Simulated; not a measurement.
The parent structure is HgTe in the zinc blende structure (space group F-43m, No. 216; a = 6.5099 Å). Axes: x, y, z lie along the cube axes.

Calculations: plane-wave PAW DFT at the PBEsol level (unnamed code 420 eV), spin-orbit coupling left out, earlier PAW set.

Base values:

| Quantity | Value |
|---|---|
| Pressure | 0.0 GPa |
| Band gap | zero |

It is then changed as follows: uniaxial strain ε_yy = +1.11 %, all other strain components held at zero; the atoms relax in the strained cell.

Q: How does this affect the pressure?

A: The pressure (mean of the normal stresses, compression positive) goes from zero to -0.5 GPa.

Q: Estimate the effect on the energy relative to the base.

A: The energy grows by 0.7 meV/atom.

Q: What does the calculation give for the band gap after the change?

A: The band gap stays zero.

A case with no gap was solved on a k-mesh chosen for an insulator, which is coarse for it. Spin-orbit coupling, missing from the scalar runs, can matter with Hg and Te. No phonon test of stability was made. The final runs are not spin-polarised. The zero gap of unstrained HgTe is a property of the material: it is a semimetal with inverted bands that touch at Γ.
